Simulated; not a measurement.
Starting structure for the (111) surface of C49 TiSi2 in its 1x1 cell (cut with top plane Si + Ti, bottom plane Si + Ti), outermost plane spacing 0.11 Å in the ideal cut.

```
CELL_PARAMETERS angstrom
      5.03983     0.00000     0.00000
     -1.24914     6.89476     0.00000
      0.00000     0.00000    28.00000
ATOMIC_POSITIONS crystal
  Ti 0.29953 0.71715 0.29180
  Si 0.82057 0.80206 0.29569
  Si 0.46864 0.39945 0.32303
  Si 0.96883 0.40020 0.32306
  Si 0.61689 0.99759 0.35040
  Ti 0.13794 0.08250 0.35429
  Ti 0.77869 0.65036 0.38028
  Si 0.29973 0.73527 0.38416
  Si 0.94780 0.33267 0.41150
  Si 0.44798 0.33341 0.41154
  Si 0.09605 0.93081 0.43888
  Ti 0.61709 0.01572 0.44277
  Ti 0.25784 0.58358 0.46876
  Si 0.77889 0.66849 0.47264
  Si 0.42695 0.26588 0.49998
  Si 0.92714 0.26663 0.50002
  Si 0.57520 0.86402 0.52736
  Ti 0.09625 0.94893 0.53124
  Ti 0.73700 0.51680 0.55723
  Si 0.25804 0.60171 0.56112
  Si 0.90611 0.19910 0.58846
  Si 0.40629 0.19985 0.58850
  Si 0.05436 0.79724 0.61584
  Ti 0.57541 0.88215 0.61972
  Ti 0.21615 0.45001 0.64571
  Si 0.73720 0.53492 0.64960
  Si 0.38526 0.13232 0.67694
  Si 0.88545 0.13306 0.67697
  Si 0.53352 0.73046 0.70431
  Ti 0.05456 0.81536 0.70820
```

All values below come from PBE (plane waves to 420 eV, PAW).

Set-up: 30 atoms, Si20Ti10, 11.7 Å thick at the start; mesh 8x6x1; 0.1 eV smearing; dipole correction on; all atoms relaxed; start symmetry kept, larger cells not searched; no spin, no spin-orbit, no U.

Which atoms move most when this structure relaxes, how far, and what energy is gained?

the energy falls by 0.86 eV. Moves over a fifth of the largest (Å, atoms counted from 1):

```
atom     Δx     Δy     Δz
----  -----  -----  -----
Si5   -0.05   0.11  -0.28
Si26   0.05  -0.11   0.28
Ti1   -0.03  -0.02   0.18
Ti30   0.03   0.02  -0.18
Si2   -0.02  -0.04  -0.07
Si4   -0.05  -0.04  -0.05
Ti6   -0.05  -0.06   0.02
Ti25   0.05   0.06  -0.02
Si27   0.05   0.04   0.05
Si29   0.02   0.04   0.07
Ti7   -0.01   0.02   0.07
Ti24   0.01  -0.02  -0.07
Si8    0.03   0.04   0.04
Si23  -0.03  -0.04  -0.04
```

Path of the relaxation:

```
step  E − E_final (eV)  largest force component (eV/Å)
----  ----------------  ------------------------------
1                0.858                           1.625
2                0.123                           0.542
3                0.030                           0.208
5                0.001                           0.025
6                0.000                           0.006
```
